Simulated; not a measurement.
Defect: Ag-vacancy pair (Ag on one host Cu site, one Cu site vacant) in fcc Cu, neutral cell. Method: PBE, PAW (plane waves to 420 eV).

Cell of 32 host sites held at the relaxed PBE lattice; a 3×3×3 k-point mesh shifted by half a step; Fermi-Dirac width 0.10 eV, spin-restricted; finite-size errors left in. No zero-point or tunnelling terms. Forms of the defect that were not tried may lie lower.

Barriers: single points on a 5×5×5 k-point mesh shifted by half a step at the bands' geometries.

The step: one Cu atom jumps into the vacancy from a nearby Cu site (Ag-vacancy distance between ideal sites 2.57 → 5.13 Å). Atoms about the jump, Cartesian Å from the middle of the jump, before and after:

```json
[
 {"atom": "Cu1", "x0": "0.00", "y0": "0.85", "z0": "0.85", "x1": "0.00", "y1": "-0.85", "z1": "-0.85"},
 {"atom": "Cu2", "x0": "1.80", "y0": "-0.93", "z0": "0.86", "x1": "1.81", "y1": "-0.91", "z1": "0.88"},
 {"atom": "Cu3", "x0": "1.79", "y0": "0.86", "z0": "-0.93", "x1": "1.81", "y1": "0.89", "z1": "-0.91"},
 {"atom": "Cu4", "x0": "-1.79", "y0": "0.86", "z0": "-0.93", "x1": "-1.81", "y1": "0.88", "z1": "-0.91"},
 {"atom": "Cu5", "x0": "-1.80", "y0": "-0.93", "z0": "0.86", "x1": "-1.81", "y1": "-0.91", "z1": "0.88"},
 {"atom": "Cu6", "x0": "0.00", "y0": "2.66", "z0": "-0.90", "x1": "0.00", "y1": "2.63", "z1": "-0.86"},
 {"atom": "Cu7", "x0": "0.00", "y0": "-0.90", "z0": "2.66", "x1": "0.00", "y1": "-0.86", "z1": "2.62"},
 {"atom": "Cu8", "x0": "0.00", "y0": "0.85", "z0": "-2.73", "x1": "0.00", "y1": "0.89", "z1": "-2.75"},
 {"atom": "Cu9", "x0": "0.00", "y0": "-2.73", "z0": "0.85", "x1": "0.00", "y1": "-2.74", "z1": "0.88"},
 {"atom": "Cu10", "x0": "1.81", "y0": "2.69", "z0": "0.88", "x1": "1.81", "y1": "2.68", "z1": "0.88"},
 {"atom": "Cu11", "x0": "-1.81", "y0": "2.69", "z0": "0.88", "x1": "-1.81", "y1": "2.68", "z1": "0.88"},
 {"atom": "Cu12", "x0": "1.81", "y0": "0.89", "z0": "2.68", "x1": "1.81", "y1": "0.89", "z1": "2.67"},
 {"atom": "Cu13", "x0": "-1.81", "y0": "0.89", "z0": "2.68", "x1": "-1.81", "y1": "0.89", "z1": "2.67"},
 {"atom": "Cu14", "x0": "-1.88", "y0": "-2.75", "z0": "-0.88", "x1": "-1.84", "y1": "-2.74", "z1": "-0.89"},
 {"atom": "Cu15", "x0": "1.88", "y0": "-2.75", "z0": "-0.88", "x1": "1.84", "y1": "-2.74", "z1": "-0.89"},
 {"atom": "Cu16", "x0": "1.88", "y0": "-0.88", "z0": "-2.75", "x1": "1.84", "y1": "-0.88", "z1": "-2.75"},
 {"atom": "Cu17", "x0": "-1.88", "y0": "-0.88", "z0": "-2.75", "x1": "-1.84", "y1": "-0.88", "z1": "-2.75"},
 {"atom": "Ag18", "x0": "0.00", "y0": "-2.65", "z0": "-2.65", "x1": "0.00", "y1": "-2.74", "z1": "-2.75"}
]
```

Where do these atoms stand at the saddle point, and how high is it?


```tsv
atom	x	y	z
Cu1	0.00	-0.03	-0.03
Cu2	1.95	-0.96	0.91
Cu3	1.95	0.92	-0.97
Cu4	-1.96	0.92	-0.97
Cu5	-1.96	-0.96	0.91
Cu6	0.00	2.58	-0.86
Cu7	0.00	-0.86	2.57
Cu8	0.00	0.83	-2.69
Cu9	0.00	-2.68	0.82
Cu10	1.77	2.67	0.88
Cu11	-1.78	2.67	0.88
Cu12	1.77	0.89	2.66
Cu13	-1.78	0.88	2.66
Cu14	-1.86	-2.75	-0.88
Cu15	1.85	-2.75	-0.88
Cu16	1.85	-0.87	-2.75
Cu17	-1.86	-0.88	-2.75
Ag18	0.00	-2.65	-2.66
```
It lies 0.74 eV above the start and 0.65 eV above the end. The saddle point's order was not checked, and it lies on a symmetry element of the cell, where a band can be held.
